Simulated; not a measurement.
# Several settings converged on SrAg₂ (Imm2, 6 atoms in the cell)

```
CELL_PARAMETERS angstrom
     -2.36939     3.86186     4.13647
      2.36939    -3.86186     4.13647
      2.36939     3.86186    -4.13647
ATOMIC_POSITIONS crystal
  Sr 0.30105 0.05105 0.25000
  Sr 0.70499 0.95499 0.75000
  Ag 0.28310 0.33769 0.94541
  Ag 0.71690 0.66231 0.05459
  Ag 0.89228 0.33769 0.55459
  Ag 0.10772 0.66231 0.44541
```

Base method: LDA (PW92), default PAW files made with PBE (plane waves).

Base settings: basis.ecutwfc = 30.9 Ry; kpoints.mp_grid.grid = 5 5 5; hamiltonian.xc = lda; hamiltonian.pseudopotentials = {kind: paw} (the program's default PAW files); scf.occupations.method = gaussian; scf.occupations.width = 0.0073 Ry.

The count of work is k-points × plane waves × bands × iterations; it is no time. Core times come from one kind of shared machine, to one figure; runs under 30 s give none.

**Shifted k-point meshes**

In this ladder: kpoints.mp_grid.shift = 0.5 0.5 0.5.

Only quantities that move along the ladder and can be compared are tabulated.

```csv
kpoints.mp_grid.grid,free energy less the last step's (meV/atom),pressure (GPa),largest difference of a force vector from the last step's (eV/Å),count of work / last,core time / last (rough)
2 2 2,-115.15,-4.07,0.041,0.012,–
4 4 4,-7.50,-3.80,0.067,0.050,–
6 6 6,2.10,-3.75,0.017,0.13,0.1
8 8 8,-1.25,-3.77,0.003,0.27,0.3
10 10 10,-0.36,-3.78,0.004,0.50,0.5
12 12 12,0.07,-3.78,0.006,0.81,0.8
13 13 13,0.00,-3.78,0.000,1.0,1
```

Coarsest kpoints.mp_grid.grid that holds the pressure within 0.1 GPa of the last step, with all finer ones: 4 4 4, at 0.050 of the last step's count of work; the step before is off by 0.29 GPa.

Coarsest kpoints.mp_grid.grid that holds the free energy within 1 meV/atom of the last step, with all finer ones: 10 10 10; the step before is off by 1.3 meV/atom.

Coarsest kpoints.mp_grid.grid that holds the forces within 0.02 eV/Å of the last step, with all finer ones: 6 6 6, at 0.13 of the last step's count of work and about 0.1 of the last step's time; the step before is off by 0.067 eV/Å.

**The width of Fermi-Dirac smearing**

In this ladder: kpoints.mp_grid.grid = 8 8 8; scf.occupations.method = fermi_dirac.

Narrow widths need finer meshes than wide ones, so the last steps can hold mesh noise.

Only quantities that move along the ladder and can be compared are tabulated; pressure and forces are left out, as mesh noise rules them at narrow widths.

```tsv
scf.occupations.width	free energy less the last step's (meV/atom)	energy extrapolated to zero width less the last step's (meV/atom)	core time / last (rough)
0.0735 Ry	-764.99	106.20	2
0.0367 Ry	-162.55	9.74	1
0.022 Ry	-51.31	3.58	1
0.0073 Ry	0.00	0.00	1
```

Widest scf.occupations.width that holds the free energy within 5 meV/atom: not settled: the last two steps still differ by 51 meV/atom, over half the tolerance, so the ladder does not show it.

Widest scf.occupations.width that holds the energy extrapolated to zero width within 2 meV/atom: not settled: the last two steps still differ by 3.6 meV/atom, over half the tolerance, so the ladder does not show it.

The extrapolation to zero width removes most of the smearing's effect on the energy.

**The mesh under tetrahedron occupations**

In this ladder: scf.occupations.method = tetrahedron; scf.occupations.width = default.

Only quantities that move along the ladder and can be compared are tabulated.

| kpoints.mp_grid.grid | free energy less the last step's (meV/atom) | largest difference of a force vector from the last step's (eV/Å) | count of work / last | core time / last (rough) |
|---|---|---|---|---|
| 4 4 4 | 4.28 | 0.024 | 0.065 | – |
| 5 5 5 | 7.20 | 0.019 | 0.098 | – |
| 7 7 7 | 0.58 | 0.003 | 0.23 | 0.2 |
| 10 10 10 | 0.20 | 0.005 | 0.61 | 0.6 |
| 12 12 12 | 0.00 | 0.000 | 1.0 | 1 |

Coarsest kpoints.mp_grid.grid that holds the forces within 0.01 eV/Å: not settled: the last two steps still differ by 0.005 eV/Å, about half the tolerance, so the ladder does not show it.

Coarsest kpoints.mp_grid.grid that holds the free energy within 0.5 meV/atom of the last step, with all finer ones: 10 10 10; the step before is off by 0.58 meV/atom.

On the base run: the starting cell comes from a database of computed structures (which also holds hypothetical and non-ambient phases and stackings), without a prior relaxation at this level. Its lattice was rescaled by up to half a per cent. One Sr atom was moved a little off its site on purpose, which lowers the symmetry from Imma, that of the undisturbed crystal, to Imm2. In the base run, with a pressure of about -4 GPa the cell is away from its equilibrium volume at this level. The program's pressure includes its estimate of the finite-basis (Pulay) stress.

Left out of this page: 2 runs of the series outside the window shown, repeating another row's setting, or not comparable; 1 run of the series stopped by limits of time or memory.

Keys are those of the program.
